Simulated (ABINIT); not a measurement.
## ABINIT run on PbF₄ (I4/mmm, 5 atoms in the cell): self-consistent single point

Computed with PBEsol, norm-conserving pseudopotentials (PseudoDojo nc-sr-04 PBEsol standard) (plane waves; ABINIT 10.0.3).

Input as run:

```
# PbF4, PseudoDojo nc-sr-04 PBEsol standard
pp_dirpath "./"
pseudos "Pb.upf, F.upf"
acell 9.5129875167 9.5129875167 9.5129875167
rprim
        -0.4320744372    0.4320744372    0.7915954532
         0.4320744372   -0.4320744372    0.7915954532
         0.4320744372    0.4320744372   -0.7915954532
natom 5
ntypat 2
znucl 82 9
typat 1 2 2 2 2
xcart
         0.0000000000    0.0000000000    0.0000000000
         0.0000000000   -0.0000000000   11.2677938769
         0.0000000000   -0.0000000000    3.7930814514
         0.0000000000    4.1103187272   -0.0000000000
         4.1103187272    0.0000000000    0.0000000000
ecut 42
ixc -116133
occopt 1
nband 23
kptopt 1
ngkpt 6 6 6
nshiftk 1
shiftk 0 0 0
nstep 80
toldfe 1.0e-09
diemac 12
prtwf 0
prtden 0
```

The program printed (abridged):

```
 Symmetries : space group I4/m m m (#139); Bravais tI (body-center tetrag.)

 -outvars: echo values of preprocessed input variables --------
            acell      9.5129875167E+00  9.5129875167E+00  9.5129875167E+00 Bohr
           diemac      1.20000000E+01
             ecut      4.20000000E+01 Hartree
              ixc     -116133
         kptrlatt        6    0    0      0    6    0      0    0    6
          kptrlen      4.93238247E+01
            natom           5
            nband          23
            ngfft          60      60      60
             nkpt          30
            nstep          80
             nsym          16
           ntypat           2
            rprim     -4.3207443720E-01  4.3207443720E-01  7.9159545320E-01
                       4.3207443720E-01 -4.3207443720E-01  7.9159545320E-01
                       4.3207443720E-01  4.3207443720E-01 -7.9159545320E-01
          spgroup         139
           toldfe      1.00000000E-09 Hartree
            typat      1  2  2  2  2
             xred      0.0000000000E+00  0.0000000000E+00  0.0000000000E+00
                       7.4814999999E-01  7.4814999999E-01  0.0000000000E+00
                       2.5185000001E-01  2.5185000001E-01  0.0000000000E+00
                       5.0000000000E-01  0.0000000000E+00  5.0000000000E-01
                       0.0000000000E+00  5.0000000000E-01  5.0000000000E-01
            znucl       82.00000    9.00000

== DATASET  1 ==================================================================

 Real(R)+Recip(G) space primitive vectors, cartesian coordinates (Bohr,Bohr^-1):
 R(1)= -4.1103187  4.1103187  7.5304377  G(1)=  0.0000000  0.1216451  0.0663972
 R(2)=  4.1103187 -4.1103187  7.5304377  G(2)=  0.1216451  0.0000000  0.0663972
 R(3)=  4.1103187  4.1103187 -7.5304377  G(3)=  0.1216451  0.1216451  0.0000000
 Unit cell volume ucvol=  5.0889854E+02 bohr^3
 Angles (23,13,12)=  1.28801437E+02  1.28801437E+02  7.53302799E+01 degrees

 getcut: wavevector=  0.0000  0.0000  0.0000  ngfft=  60  60  60
         ecut(hartree)=     42.000   => boxcut(ratio)=   2.16215

12 -116133 3 -1 1672                          pspcod,pspxc,lmax,lloc,mmax
     nproj     3     2     2     1

12 -116133 2 -1 832                           pspcod,pspxc,lmax,lloc,mmax
     nproj     2     2     1     0

   2.35631244E+03                                ecore*ucvol(ha*bohr**3)

_setup2: Arith. and geom. avg. npw (full set) are    6616.181    6616.165

--- !BeginCycle
solver: {iscf: 7, nstep: 80, nline: 4, wfoptalg: 0, }
tolerances: {toldfe: 1.00E-09, }
...

     iter   Etot(hartree)      deltaE(h)  residm     vres2
 ETOT  1  -166.73649459655    -1.667E+02 5.791E-01 2.507E+02
 ETOT  2  -167.89050973529    -1.154E+00 4.748E-02 8.174E+02
 ETOT  3  -167.89662925947    -6.120E-03 1.075E-02 7.758E+02
 ETOT  4  -167.99991914818    -1.033E-01 6.470E-03 4.173E+01
 ETOT  5  -168.00138618583    -1.467E-03 2.260E-03 1.059E+01
 ETOT  6  -168.00252935112    -1.143E-03 8.139E-04 3.684E+00
   [... 2 lines left out ...]
 ETOT  9  -168.00285654900    -9.699E-07 2.696E-04 9.044E-05
 ETOT 10  -168.00285655540    -6.394E-09 1.330E-04 2.950E-05
 ETOT 11  -168.00285655874    -3.341E-09 9.717E-05 1.121E-06
 ETOT 12  -168.00285655881    -7.174E-11 1.309E-04 1.661E-07
 ETOT 13  -168.00285655882    -1.259E-11 7.276E-05 7.105E-09

 At SCF step   13, etot is converged :
  for the second time, diff in etot=  1.259E-11 < toldfe=  1.000E-09

 Cartesian components of stress tensor (hartree/bohr^3)
  sigma(1 1)=  7.82270971E-05  sigma(3 2)=  0.00000000E+00
  sigma(2 2)=  7.82270971E-05  sigma(3 1)=  0.00000000E+00
  sigma(3 3)=  1.60259307E-04  sigma(2 1)=  0.00000000E+00

 ----iterations are completed or convergence reached----

 reduced coordinates (array xred) for    5 atoms
       0.000000000000      0.000000000000      0.000000000000
       0.748149999988      0.748149999988      0.000000000000
       0.251850000012      0.251850000012      0.000000000000
       0.500000000000      0.000000000000      0.500000000000
       0.000000000000      0.500000000000      0.500000000000
 cartesian forces (eV/Angstrom) at end:
    1     -0.00000000000000     0.00000000000000     0.00000000000000
    2     -0.00000000000000    -0.00000000000000     0.65348957261045
    3     -0.00000000000000     0.00000000000000    -0.65348957261045
    4     -0.00000000000000     0.00000000000000     0.00000000000000
    5     -0.00000000000000     0.00000000000000     0.00000000000000
 frms,max,avg= 2.3862065E-01 6.5348957E-01   0.000E+00  0.000E+00  0.000E+00 e/A
 length scales=  9.512987516700  9.512987516700  9.512987516700 bohr
              =  5.034056179439  5.034056179439  5.034056179439 angstroms
 Fermi (or HOMO) energy (hartree) =  -0.05417   Average Vxc (hartree)=  -0.35157
 Eigenvalues (hartree) for nkpt=  30  k points:
 kpt#   1, nband= 23, wtk=  0.00463, kpt=  0.0000  0.0000  0.0000 (reduced coord)
  -0.81119   -0.80157   -0.79464   -0.77243   -0.56971   -0.56971   -0.56667   -0.54654
  -0.54118   -0.19959   -0.19592   -0.19592   -0.16572   -0.09541   -0.09541   -0.09282
  -0.08397   -0.08397   -0.07917   -0.06019   -0.06019    0.00756    0.35155
 prteigrs : prtvol=0 or 1, do not print more k-points.

--- !EnergyTerms
comment             : Components of total free energy in Hartree
kinetic             :  9.93450029958070E+01
hartree             :  4.76707152693878E+01
xc                  : -4.09498650412879E+01
Ewald energy        : -1.05052856991229E+02
psp_core            :  4.63022043077505E+00
local_psp           : -1.52621026168735E+02
non_local_psp       : -2.10250470535394E+01
total_energy        : -1.68002856558821E+02
total_energy_eV     : -4.57159021939859E+03
band_energy         : -1.47207046023198E+01
...

-Cartesian components of stress tensor (GPa)         [Pressure= -3.1060E+00 GPa]
- sigma(1 1)=  2.30152027E+00  sigma(3 2)=  0.00000000E+00
- sigma(2 2)=  2.30152027E+00  sigma(3 1)=  0.00000000E+00
- sigma(3 3)=  4.71499080E+00  sigma(2 1)=  0.00000000E+00

 Calculation completed.
```

The run converged in 13 iterations.

The starting cell comes from a database of computed structures (which also holds hypothetical and non-ambient phases and stackings), without a prior relaxation at this level. Its lattice was rescaled by a random factor within 2.5 % of one. With a pressure of about -3 GPa the cell is away from its equilibrium volume at this level.

Cost on one core of a shared machine: roughly 5 min.
